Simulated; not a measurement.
Seebeck coefficient (μV/K, mean over directions) of p-type LiNbO₃ (R3c) against carrier density, the program with PBEsol, rigid bands. Computed gap 3.50 eV; densities at which minority carriers matter at this gap, or further valleys turn the trend, are left out. Conductivity mass 3.6 mₑ (harmonic mean over directions), N_v = 5.9e20 cm⁻³ at 300 K.

| hole density | 300 K | 500 K |
|---|---|---|
| 1e16 cm⁻³ | 1180 | 1257 |
| 1e17 cm⁻³ | 982 | 1058 |
| 1e18 cm⁻³ | 783 | 860 |
| 3e18 cm⁻³ | 689 | 765 |
| 1e19 cm⁻³ | 585 | 661 |
| 3e19 cm⁻³ | … | 567 |
| 1e20 cm⁻³ | 390 | 464 |
| 3e20 cm⁻³ | 300 | 370 |
| 1e21 cm⁻³ | 212 | 271 |

Question: Fill in the missing entries.

Answer: 
- 3e19 cm⁻³, 300 K: 491

Rigid bands with a gap fixed in temperature, one relaxation time for all states, no polarons or phonon drag, and whether or not such doping can be reached. Spin-orbit coupling is left out; where it splits the top of the valence band, N_v and the p-type Seebeck coefficient come out somewhat high without it.
